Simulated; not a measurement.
Response to strain in Cu3N

Take Cu3N (space group Pm-3m, No. 221) as the base.

```yaml
crystal:
  lattice:
    - [3.76491, 0.00000, 0.00000]
    - [0.00000, 3.76491, 0.00000]
    - [0.00000, 0.00000, 3.76491]
  atoms:
    - { symbol: Cu, position: [0.50000, 0.00000, 0.00000] }
    - { symbol: Cu, position: [0.00000, 0.50000, 0.00000] }
    - { symbol: Cu, position: [0.00000, 0.00000, 0.50000] }
    - { symbol: N, position: [0.00000, 0.00000, 0.00000] }
```

Cartesian axes are those of the cell as printed.

Strains are applied to the cell and any free atomic positions relax; under biaxial strain the out-of-plane vector relaxes too.

Level of theory: PBEsol, PAW, cutoff 420 eV, no SOC.

Candidates:
(a) biaxial strain +2.50 %, plane normal [111], relaxed out of plane
(b) biaxial strain +1.50 %, plane normal [111], relaxed out of plane
(c) biaxial strain +0.50 %, plane normal [111], relaxed out of plane
(d) biaxial strain +2.00 %, plane normal [111], relaxed out of plane
(e) biaxial strain +1.00 %, plane normal [111], relaxed out of plane

Notes on the quantities. energy relative to the base: free energy F.

Q: Order them by energy relative to the base, lowest first.

A: (c) biaxial strain +0.50 %, plane normal [111], relaxed out of plane (+0.2 meV/atom), (e) biaxial strain +1.00 %, plane normal [111], relaxed out of plane (+0.8 meV/atom), (b) biaxial strain +1.50 %, plane normal [111], relaxed out of plane (+1.8 meV/atom), (d) biaxial strain +2.00 %, plane normal [111], relaxed out of plane (+3.1 meV/atom), (a) biaxial strain +2.50 %, plane normal [111], relaxed out of plane (+4.9 meV/atom)

Whether these cells are dynamically stable was not tested. All final runs are without spin polarisation.
